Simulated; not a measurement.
Consider AlAs in the zinc blende structure (space group F-43m, No. 216; a = 5.6747 Å).

The change: an isotropic linear strain of −1.79 %, atoms relaxed at fixed cell.

Levels (PAW): PBEsol (420 eV, spin-orbit coupling left out); r2SCAN (500 eV, without spin-orbit coupling); HSE06 (420 eV, no spin-orbit coupling).

At the geometry relaxed with PBEsol, these levels gave the following band gaps, in shuffled order: (a) 1.25 eV, (b) 1.73 eV, (c) 2.00 eV.

Match each gap to its level.

(a) PBEsol; (b) r2SCAN; (c) HSE06.

Single points use the geometry relaxed with PBEsol. HSE06 gaps are upper bounds (no full band path). No phonon test of stability was made.
